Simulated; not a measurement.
# A computed series for Au: response to strain

The parent structure is Au in the fcc (Cu type) structure (space group Fm-3m, No. 225; a = 4.125 Å; relaxed with 0.1 eV smearing). Axes: x, y, z lie along the cube axes.

Strains are applied to the cell and any free atomic positions relax; under biaxial strain the out-of-plane vector relaxes too.

Method: r2SCAN, spin-orbit coupling left out.

Candidates:
(a) biaxial strain −0.42 %, plane normal [111], relaxed out of plane
(b) biaxial strain −1.25 %, plane normal [111], relaxed out of plane
(c) biaxial strain −1.67 %, plane normal [111], relaxed out of plane

Notes on the quantities. energy relative to the base: free energy F.

Task: Order them by energy relative to the base, highest first.

Result: (c) biaxial strain −1.67 %, plane normal [111], relaxed out of plane (+3.8 meV/atom), (b) biaxial strain −1.25 %, plane normal [111], relaxed out of plane (+1.9 meV/atom), (a) biaxial strain −0.42 %, plane normal [111], relaxed out of plane (+0.2 meV/atom)

No phonon test of stability was made.
